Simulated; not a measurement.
**MgS (F-43m, No. 216, 2 atoms in the cell; start mp-13032; metastable phase)**

Calculation: PBE0 form with 20 % exact exchange (plane waves, PAW).

Settings: plane-wave cutoff 460 eV, 8×8×8 k mesh, Fermi–Dirac smearing 0.01 eV, scalar-relativistic PAW data made under PBE.

Cell (relaxed with PBEsol):

```xyz
2
Lattice="0.0000 2.8259 2.8259 2.8259 0.0000 2.8259 2.8259 2.8259 0.0000" Properties=species:S:1:pos:R:3 pbc="T T T"
Mg     0.0000     0.0000     0.0000
S      1.4129     1.4129     1.4129
```

```json
{
 "band_gap": "4.88 eV (on the SCF k mesh) (direct)"
}
```

Note: cell and atoms aren't relaxed at this level (pressure 0.5 GPa).

Static lattice: no zero-point or thermal effects.

Cost on a shared machine: roughly 100 core-seconds.

A start named mp-… is a Materials Project structure, which need not be a measured phase.

The program is a code for electronic structure.
